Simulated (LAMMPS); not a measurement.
Film growth with the substrate temperature varied; first case: 320 Si atoms arriving one at a time, 3 ps apart with 0.2 eV each, on 1232 Å² of the (111) face of Si (diamond structure) held at 340 K.

Computed with classical MD, pair style tersoff, file SiCGe.tersoff (SiCGe.tersoff-Si(D)-Ge) (LAMMPS).

```json
[
 {"T (K)": "340", "crystalline share": "0", "film": "disordered", "roughness": "1.8 Å", "height": "8.0 Å", "below the old surface": "0 of 319"},
 {"T (K)": "590", "crystalline share": "0.039", "film": "disordered", "roughness": "1.7 Å", "height": "7.7 Å", "below the old surface": "0 of 317"},
 {"T (K)": "840", "crystalline share": "0.10", "film": "disordered", "roughness": "2.3 Å", "height": "6.7 Å", "below the old surface": "0 of 313"}
]
```

Caution: growth rates of MD are many orders above those of real deposition.
